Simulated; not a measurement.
Here is the system:

End structure of F on the unreconstructed (110) surface of CoAl (top plane Al + Co), one in a 1x1 cell, started at the site 'top Al':

```yaml
crystal:
  lattice:
    - [2.85195, 0.00000, 0.00000]
    - [0.00000, 4.03327, 0.00000]
    - [0.00000, 0.00000, 25.50000]
  atoms:
    - { symbol: Al, position: [0.00000, 0.50000, 0.37758] }
    - { symbol: Co, position: [0.50000, 0.00000, 0.38433] }
    - { symbol: Al, position: [0.00000, 0.00000, 0.46046] }
    - { symbol: Co, position: [0.50000, 0.50000, 0.46089] }
    - { symbol: Al, position: [0.00000, 0.50000, 0.53764] }
    - { symbol: Co, position: [0.50000, 0.00000, 0.54157] }
    - { symbol: Al, position: [0.00000, 0.00000, 0.62531] }
    - { symbol: Co, position: [0.50000, 0.50000, 0.61079] }
    - { symbol: F, position: [0.00000, 0.00000, 0.69111] }
```

Set-up: 9 atoms, 6.2 Å thick at the start under the adsorbate (thin: gaps and levels are the slab's own); mesh 10x8x1; 0.1 eV smearing; dipole correction on; 4 atoms held, the rest relaxed; held to the start's symmetry, so lower structures may exist; no spin, no spin-orbit, no U, no dispersion correction.

A negative energy means that adsorption releases energy.

Task: What is the computed shift of the top vacuum level, measured from the bottom one, against the same slab when clean (PBE)?

Result: 3.15 eV

Task: What adsorption energy against ½ F2(g) does PBE give?

Result: -73.3 kcal/mol

Task: Predict the work function of the top face from PBE.

Result: 8.00 eV
